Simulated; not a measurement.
A thermal frame of CoSi (B20 type), cell Co32Si32, begun in the crystal structure, held near 7 GPa [in the run: it stayed crystalline]. Level of theory: PBE (plane waves, PAW).

| Item | Value |
|---|---|
| plane-wave cutoff | 420 eV |
| k-points | one point, (1/4, 1/4, 1/4) |
| spin | not polarised; no spin-orbit coupling |

A check of the k-sampling: on the last frame of the same run a denser mesh moved the PBE forces by 0.019 eV/Å rms, the static pressure by -0.01 GPa and the free energy by -1 meV/atom.

```xyz
64
Lattice="8.8005 0.0000 0.0000 0.0000 8.8005 0.0000 0.0000 0.0000 8.8005" Properties=species:S:1:pos:R:3:forces:R:3 pbc="T T T"
Si    0.6936    1.3638    3.0152   0.675  -0.028  -0.254
Si    2.9348    0.6023    1.6215   0.040  -0.064   0.398
Si    3.7406    3.5516    3.8671   0.706   0.544  -0.124
Si    1.5413    2.7698    0.7873   0.469  -0.089   0.135
Co    3.8965    2.7101    1.6908  -0.637   0.053  -0.146
Co    1.6743    3.6005    2.9036  -0.641   0.406   0.047
Co    0.8001    0.4597    0.6988  -1.009   0.845   0.833
Co    2.8785    1.4575    3.9405   0.134  -0.218  -0.369
Si    0.8316    1.3784    7.3596  -0.851   0.507  -0.359
Si    3.0232    0.5008    6.0461  -0.200   1.145  -0.318
Si    3.8603    3.6122    8.1557  -0.395  -0.221   1.011
Si    1.5352    2.8569    5.1740   0.240  -0.631   0.186
Co    3.8443    2.7178    6.1288   0.006  -0.160  -0.733
Co    1.6365    3.6334    7.3957  -0.591   0.303  -0.665
Co    0.7048    0.5689    5.1526   0.375  -0.669   0.016
Co    2.8234    1.4742    8.3053   1.629   0.038  -0.209
Si    0.7976    5.8138    2.9321   0.086  -0.262   0.323
Si    2.9594    4.9151    1.5616   0.206   0.037   0.717
Si    3.7938    8.0381    3.8306   0.148  -0.283  -0.206
Si    1.6200    7.1542    0.7902   0.335   0.046   0.135
Co    3.8219    7.1233    1.6456   0.015   0.057   0.233
Co    1.7013    8.0272    2.9947  -0.733   0.382  -0.526
Co    0.6420    4.8837    0.7146   0.666   0.088  -0.091
Co    2.9287    5.7951    3.8029  -0.218   0.348   0.600
Si    0.7515    5.8698    7.4676  -0.218  -0.182  -0.826
Si    2.8402    4.9644    6.0337   0.841   0.455  -0.456
Si    3.7887    7.9657    8.1919   0.084   0.072   0.602
Si    1.6396    7.2121    5.1969  -0.684  -0.308  -0.120
Co    3.8252    7.1248    6.0168  -0.054  -0.328   0.482
Co    1.6999    8.0702    7.3879  -0.606  -0.783  -0.701
Co    0.6014    4.9619    5.0750   1.338   0.136   1.052
Co    2.9189    5.7753    8.3201   0.136   0.555  -0.870
Si    5.2076    1.3894    2.9894  -0.543   0.354   0.492
Si    7.3289    0.5565    1.5909   0.848   0.247  -0.031
Si    8.2132    3.6596    3.7257  -0.440  -1.002   0.251
Si    6.0434    2.7773    0.8811  -0.413  -0.028  -0.673
Co    8.2513    2.7258    1.6511  -0.297  -0.535   0.169
Co    6.0215    3.6441    2.9613   0.016   0.303   0.161
Co    5.0274    0.5335    0.7963   0.749   0.059  -0.620
Co    7.3253    1.3434    3.8928   0.002   1.279  -0.816
Si    5.2038    1.4258    7.4585  -0.850   0.416  -0.338
Si    7.3923    0.6346    6.0280  -0.464  -0.793   0.188
Si    8.1588    3.4888    8.1546   1.163   0.965   0.605
Si    5.9861    2.8567    5.1351  -0.030  -0.398   0.368
Co    8.1903    2.7267    5.9567   0.447   0.354   0.775
Co    6.1167    3.5971    7.3905  -1.181   0.589  -0.468
Co    5.1723    0.5587    5.1763  -0.778   0.314  -0.411
Co    7.3106    1.4393    8.2695   0.306  -0.420   0.281
Si    5.1612    5.8312    2.9376   0.122  -0.372   0.762
Si    7.3784    5.0300    1.5852  -0.410  -0.583   0.237
Si    8.1540    7.9415    3.7623   0.720   0.324   0.453
Si    5.9672    7.2275    0.7855  -0.003  -0.314  -0.174
Co    8.3211    7.1286    1.5912  -0.767   0.408   0.628
Co    6.0513    8.0976    2.9247  -0.519  -0.918  -0.062
Co    5.1386    4.9218    0.8017   0.170   0.054  -0.965
Co    7.3662    5.7615    3.7675  -1.016   1.320   0.620
Si    5.1838    5.7775    7.3691  -0.114   0.328   0.438
Si    7.3390    5.0037    6.1126   0.227   0.457  -1.112
Si    8.1939    8.0769    8.2285  -0.402  -0.631  -0.818
Si    5.9609    7.2476    5.1411   0.637  -0.755   0.216
Co    8.1877    7.2080    5.9731   0.388  -0.662   1.062
Co    5.9203    8.1537    7.3543   1.343  -1.287  -0.061
Co    5.0825    5.0180    5.1735   0.213  -0.753  -0.367
Co    7.3281    5.9263    8.2942  -0.415  -0.113  -0.589
```

Problem. At which temperature was this frame sampled?
(A) 510 K
(B) 870 K
(C) 300 K
(D) 1470 K

Solution. C, 300 K. The rms force component is 0.56 eV/Å.
